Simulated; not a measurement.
Unnamed-code run on a sheet of TiSe2 (3 atoms in the cell): self-consistent single point.

Computed with LDA (PW92), PAW files made with PBE (plane waves; the unnamed code).

```xyz
3
Lattice="3.6630 0.0000 0.0000 -1.8315 3.1723 0.0000 0.0000 0.0000 16.9400" Properties=species:S:1:pos:R:3 pbc="T T T"
Ti     0.0000     0.0000     8.4700
Se     0.0000     2.1148     9.9400
Se     1.8315     1.0574     7.0000
```

Reference input (self-consistent single point, DFT, LDA (PW92), plane waves, PAW files made with PBE): basis.ecutwfc = 420 eV; kpoints.mp_grid.grid = 8 8 1; hamiltonian.xc = lda; hamiltonian.pseudopotentials = {kind: paw} (the program's default PAW files); scf.occupations.method = cold; scf.occupations.width = 0.1 eV. This run's input differs from it in these lines:

Unnamed-code input:
```diff
@@ -11,3 +11,3 @@
 basis:
-  ecutwfc: 420.0
+  ecutwfc: 170.0
 kpoints:
```

Log, with long lists cut:

```
SCF iter   1: F=—  HF=-13201.222900 eV  |F-HF|=—  |Δ(HF+E_count)|=         —  Δρ=7.21e-2  dr2=1.08e1  ethr=3.10e-3  ⟨swp⟩=6.6  Hψ=1126  notcnv=0
all-band conjugate gradients solve this SCF's bands
preconditioner: auto → Resta (q_TF=auto, 2.125 Å⁻¹)
SCF iter   2: F=—  HF=-13194.497584 eV  |F-HF|=—  |Δ(HF+E_count)|=    6.73e0  S|Δr|=    0.00e0  Δρ=2.54e-2  dr2=4.30e0  ethr=3.10e-3  ⟨swp⟩=3.3  Hψ=694  notcnv=0  defer=10
   [... lines left out ...]
SCF iter   7: F=—  HF=-13193.170074 eV  |F-HF|=—  |Δ(HF+E_count)|=   3.64e-5  S|Δr|=    0.00e0  Δρ=4.37e-5  dr2=5.32e-6  ethr=1.34e-7  ⟨swp⟩=2.0  Hψ=337  notcnv=0  defer=8
SCF iter   8: F=—  HF=-13193.170073 eV  |F-HF|=—  |Δ(HF+E_count)|=   6.88e-7  S|Δr|=    0.00e0  Δρ=6.64e-6  dr2=1.71e-7  ethr=1.21e-8  ⟨swp⟩=2.0  Hψ=342  notcnv=0  defer=8
SCF iter   9: F=-13193.170073 eV  HF=-13193.170073 eV  |F-HF|=8.62e-10  |Δ(HF+E_count)|=   1.67e-8  S|Δr|=    0.00e0  Δρ=8.36e-7  dr2=1.64e-9  ethr=2.27e-10  ⟨swp⟩=9.5  Hψ=997  notcnv=0
SCF 1 converged in 9 iterations: F = -13193.170073 eV  dr2 = 1.64e-9
Stability not checked (fill_not_monotonic)
Free energy (F): -13193.170073 eV
Internal energy: -13193.169146 eV  (E = F + TS)
E sigma→0 (E₀):  -13193.169764 eV
Entropy (-TS):   -0.000927 eV (-0.309 meV/atom)
Fermi energy:    -0.961126 eV
--- Forces (eV/Å), atoms counted from 1 ---
  atom   1  Ti     0.00000000    -0.00000000     0.00000000
  atom   2  Se     0.00000000    -0.00000000    -0.92383910
  atom   3  Se    -0.00000000     0.00000000     0.92383910
--- Stress (GPa, compression-positive) ---
       -5.537061       0.000000       0.000000
        0.000000      -5.537061      -0.000000
        0.000000      -0.000000      -2.290595
  P = ⅓ Tr σ = -4.4549 GPa (-44.549 kbar)
  The stress holds the Pulay correction. Without it, at fixed plane waves, as pw.x and ABINIT print it: P = -80.7193 GPa
```

The run converged in 9 iterations. Against the reference run the free energy goes up by 8.91 eV/atom and the largest force goes from 0.286 to 0.924 eV/Å.

The starting cell was generated: these elements placed on a structure prototype, without a prior relaxation; it need not be a known phase or ordering of this composition. Its lattice was rescaled in the plane by a random factor within 2.5 % of one. Spin polarisation is off, so a magnetic state, if there is one, cannot be reached. The cutoff lies below the one recommended for these files.
